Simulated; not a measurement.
# Sn_Al (zinc-blende AlP host)

Method: PBE, PAW (plane waves to 420 eV). Cell: 64 sites, 2×2×2; final energies on a 2×2×2 shifted mesh. Site at the start: the Al site. Charged cells carry a point-charge image correction with potential alignment at far atoms. Dielectric constants: PBE linear response of the host. Host gap at this level: 1.63 eV. Finite-size and sampling errors can reach tenths of an eV here. Levels are measured in PBE's own, too narrow, gap. Spin–orbit coupling is left out, which can matter for states on Sn. Each state is the lowest found from its start.

Formation energies E_f are given with the Fermi level at the valence-band maximum. Chemical conditions: P-rich (Δμ(Al) = -1.26 eV, Δμ(Sn) = -0.19 eV, bounded by SnP3 (R-3m); only phases computed here count, gases as isolated molecules at 0 K). Reference phases: Al: fcc Al, Sn: beta tin.

| charge | moment (μB) | largest move off a lattice site (Å) | image correction with alignment (eV) | E_f, P-rich (eV) |
|---|---|---|---|---|
| +1 | not spin-polarised | 0.14 | 0.32 | -0.63 |
| 0* | 0.9 | 0.18 | – | – |
| −1* | not spin-polarised | 0.21 | – | – |

* At this level the carrier isn't localised at the defect: at charge 0 electrons occupy the conduction band; at charge −1 electrons occupy the conduction band. Such a state is shallow or no state of the defect, and this cell gives it no level.

Each charge was run from one start only.

Flagged in the runs: a doubtful potential alignment.
